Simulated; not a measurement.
The starting structures come from a database of crystals and need not be the phases stable at ambient conditions.

Evanescent states of Cd₂SeS (P3m1, not sure to be the ambient phase, 4 atoms a cell, 28.0 Å³ an atom, -2 GPa at this level) along the normal of (111)

Calculation: r2SCAN (plane waves, PAW).

No gap correction and no spin-orbit coupling.

Energies count from the valence-band top; κ is the least over a 6×4 mesh across the current.

| E (eV) | κ (1/Å) | where |
|---|---|---|
| 0.04 | 0.034 | Γ |
| 0.10 | 0.056 | Γ |
| 0.17 | 0.070 | Γ |
| 0.24 | 0.079 | Γ |
| 0.32 | [?] | Γ |
| 0.39 | [?] | Γ |
| 0.46 | [?] | Γ |
| 0.53 | [?] | Γ |
| 0.59 | [?] | Γ |
| 0.67 | [?] | Γ |
| 0.73 | [?] | Γ |
| 0.81 | [?] | Γ |
| 0.88 | 0.082 | Γ |
| 0.94 | 0.073 | Γ |
| 1.01 | 0.062 | Γ |
| 1.08 | 0.044 | Γ |

Task: What belongs in the gaps?

Result: 
- 0.32, κ (1/Å): 0.086
- 0.39, κ (1/Å): 0.091
- 0.46, κ (1/Å): 0.094
- 0.53, κ (1/Å): 0.096
- 0.59, κ (1/Å): 0.096
- 0.67, κ (1/Å): 0.095
- 0.73, κ (1/Å): 0.092
- 0.81, κ (1/Å): 0.088
